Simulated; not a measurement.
Start from LiNbO₃ (paraelectric high-temperature phase, space group R-3c, No. 167; a = 5.185 Å, c = 13.689 Å (hexagonal axes)). Axes: x lies along a and z along c of the hexagonal cell.

Computed with r2SCAN, scalar-relativistic without spin-orbit coupling.

Base values:

```
Quantity                         Result
-----------------------------  --------
Smallest direct gap             3.09 eV
Pressure                       0.00 GPa
Shortest interatomic distance   1.962 Å
```

Modification: compressive biaxial strain of 3.12 % in the plane normal to [001], as in epitaxy on a mismatched substrate; the out-of-plane cell vector and the atoms relax.

Task: How does this affect the smallest direct gap?

Result: The smallest direct gap rises by 0.09 eV, from 3.09 eV to 3.18 eV.

Task: What does the calculation give for the ratio −ε⊥/ε∥ after the change?

Result: The ratio −ε⊥/ε∥ amounts to 0.81.

Task: Predict the new pressure.

Result: The pressure (mean of the normal stresses, compression positive) goes from zero to 6.93 GPa.

Task: Estimate the effect on the shortest interatomic distance.

Result: The shortest interatomic distance shrinks by 0.0977 Å (1.962 Å → 1.865 Å).

The R-3c symmetry was kept in both relaxations. At room temperature LiNbO₃ is ferroelectric (R3c), with Li and Nb shifted along c against the oxygens, so these values don't describe that phase.
